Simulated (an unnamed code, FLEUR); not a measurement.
A FLEUR input for a self-consistent single point of Li3Mg (I4/mmm, 4 atoms in the cell) (DFT, LDA (Perdew-Zunger), all-electron FLAPW (FLEUR), scalar-relativistic valence):

Input of the input generator:

```
Li3Mg crystal
&input film=f /
-0.4106335761 0.4106335761 0.8141008121
0.4106335761 -0.4106335761 0.8141008121
0.4106335761 0.4106335761 -0.8141008121
9.9307434486
1.0 1.0 1.0

4
3 0.5000000000 0.5000000000 0.0000000000
3 0.2500000000 0.7500000000 0.5000000000
3 0.7500000000 0.2500000000 0.5000000000
12 0.0000000000 0.0000000000 0.0000000000

&comp jspins=1 /
&exco xctyp='pz' /
&kpt div1=11 div2=11 div3=11 /
&end /
```

```xml
<?xml version="1.0" encoding="UTF-8" standalone="no"?>
<fleurInput fleurInputVersion="0.39">
   <comment>
      Li3Mg crystal                                                                                       
   </comment>
   <calculationSetup>
      <cutoffs Kmax="3.8" Gmax="13.3" GmaxXC="13.3" numbands="0"/>
      <scfLoop itmax="60" minDistance="0.00001" maxIterBroyd="25" imix="Anderson" alpha="0.05" precondParam="0.0" spinf="2.0"/>
      <coreElectrons ctail="T" frcor="F" kcrel="0" coretail_lmax="0"/>
      <xcFunctional name="pz" relativisticCorrections="F"/>
      <magnetism jspins="1"/>
      <soc l_soc="F" theta="0.0" phi="0.0" spav="F"/>
      <expertModes spex="0" secvar="F"/>
      <geometryOptimization l_f="T" forcealpha="1.0" forcemix="BFGS" epsdisp="0.00001" epsforce="0.00001"/>
      <ldaU l_linMix="F" mixParam="0.05" spinf="1.0"/>
   </calculationSetup>
   <cell>
      <bzIntegration valenceElectrons="13.0" mode="hist" fermiSmearingEnergy="0.00183747">
         <kPointListSelection listName="default-1"/>
         <!-- k-points included here -->
         <xi:include xmlns:xi="http://www.w3.org/2001/XInclude" href="kpts.xml"> </xi:include>
      </bzIntegration>
      <!-- symmetry operations included here -->
      <xi:include xmlns:xi="http://www.w3.org/2001/XInclude" href="sym.xml"> </xi:include>
      <bulkLattice scale="1.0">
         <bravaisMatrix>
            <row-1>   -4.0778966956302645     4.0778966956302645     8.0846263062620132</row-1>
            <row-2>    4.0778966956302645    -4.0778966956302645     8.0846263062620132</row-2>
            <row-3>    4.0778966956302645     4.0778966956302645    -8.0846263062620132</row-3>
         </bravaisMatrix>
      </bulkLattice>
   </cell>
   <atomSpecies>
      <species name="Lithium (Li)" element="Li" atomicNumber="3">
         <mtSphere radius="2.68" gridPoints="925" logIncrement="0.011"/>
         <atomicCutoffs lmax="10" lnonsphr="8"/>
         <electronConfig flipSpins="F">
            <coreConfig>(1s1/2)</coreConfig>
            <valenceConfig>(2s1/2)</valenceConfig>
            <stateOccupation state="(2s1/2)" spinUp="0.5" spinDown="0.5"/>
         </electronConfig>
         <energyParameters s="2" p="2" d="3" f="4"/>
      </species>
      <species name="Magnesium (Mg)" element="Mg" atomicNumber="12">
         <mtSphere radius="2.68" gridPoints="925" logIncrement="0.013"/>
         <atomicCutoffs lmax="10" lnonsphr="8"/>
         <electronConfig flipSpins="F">
            <coreConfig>(1s1/2)</coreConfig>
            <valenceConfig>(2s1/2) (2p1/2) (2p3/2) (3s1/2)</valenceConfig>
         </electronConfig>
         <energyParameters s="3" p="3" d="3" f="4"/>
         <lo type="SCLO" l="0" n="2" eDeriv="0"/>
         <lo type="SCLO" l="1" n="2" eDeriv="0"/>
      </species>
   </atomSpecies>
   <atomGroups>
      <atomGroup species="Lithium (Li)">
         <relPos label="                   1">1.000/2.000 1.000/2.000 .0000000000</relPos>
         <force calculate="T" relaxXYZ="TTT"/>
      </atomGroup>
      <atomGroup species="Lithium (Li)">
         <relPos label="                   2">1.000/4.000 -1.000/4.000 1.000/2.000</relPos>
         <relPos label="                   3">-1.000/4.000 1.000/4.000 1.000/2.000</relPos>
         <force calculate="T" relaxXYZ="TTT"/>
      </atomGroup>
      <atomGroup species="Magnesium (Mg)">
         <relPos label="                   4">.0000000000 .0000000000 .0000000000</relPos>
         <force calculate="T" relaxXYZ="TTT"/>
      </atomGroup>
   </atomGroups>
   <output dos="F" band="F" slice="F">
      <checks vchk="F" cdinf="F"/>
      <bandDOS minEnergy="-.5*Htr" maxEnergy="0.5*Htr" sigma="0.015" storeEVData="T"/>
      <vacuumDOS vacdos="F" integ="F" star="F" nstars="0" locx1="0.0" locy1="0.0" locx2="0.0" locy2="0.0" nstm="0" tworkf="0.0"/>
      <unfoldingBand unfoldBand="F" supercellX="1" supercellY="1" supercellZ="1"/>
      <plotting iplot="0" polar="F">
         <plot TwoD="T" vec1="  1.0  0.0  0.0" vec2="  0.0  1.0  0.0" vec3="  0.0  0.0  1.0" zero="  0.0  0.0  0.0" file="plot"/>
      </plotting>
      <chargeDensitySlicing numkpt="0" minEigenval="0.0" maxEigenval="0.0" nnne="0" pallst="F"/>
      <specialOutput eonly="F"/>
      <magneticCircularDichroism mcd="F" energyLo="-10.0" energyUp="0.0"/>
   </output>
  <!-- We include the file relax.xml here to enable relaxations (see documentation) -->
  <xi:include xmlns:xi="http://www.w3.org/2001/XInclude" href="relax.xml"> <xi:fallback/> </xi:include>
</fleurInput>
```

**Question.** Give the unnamed-code input for the same structure, mesh, smearing and functional.

**Answer.** One input that does it (others would too):

Unnamed-code input:
```yaml
crystal:
  lattice:
    - [-2.15793000, 2.15793000, 4.27820000]
    - [2.15793000, -2.15793000, 4.27820000]
    - [2.15793000, 2.15793000, -4.27820000]
  atoms:
    - { symbol: Li, position_ang: [0.00000000, 0.00000000, 4.27820000] }
    - { symbol: Li, position_ang: [2.15793000, 0.00000000, 2.13910000] }
    - { symbol: Li, position_ang: [0.00000000, 2.15793000, 2.13910000] }
    - { symbol: Mg, position_ang: [0.00000000, 0.00000000, 0.00000000] }
basis:
  ecutwfc: 420.0 eV
kpoints:
  mp_grid: { grid: [11, 11, 11] }
hamiltonian:
  xc: lda
  pseudopotentials: { paw: { folder: ./paw }, kind: paw }
scf:
  occupations: { method: fermi_dirac, width: 0.05 eV }
output:
  forces: true
  eigenvalues: true
  stress: true
```

Basis settings and potentials, where a program has them, do not carry over. This input uses DFT, LDA (PW92), plane waves, PAW files made with PBE. LDA parametrisations can differ slightly between programs.

The starting cell comes from a database of computed structures (which also holds hypothetical and non-ambient phases and stackings), without a prior relaxation at this level.
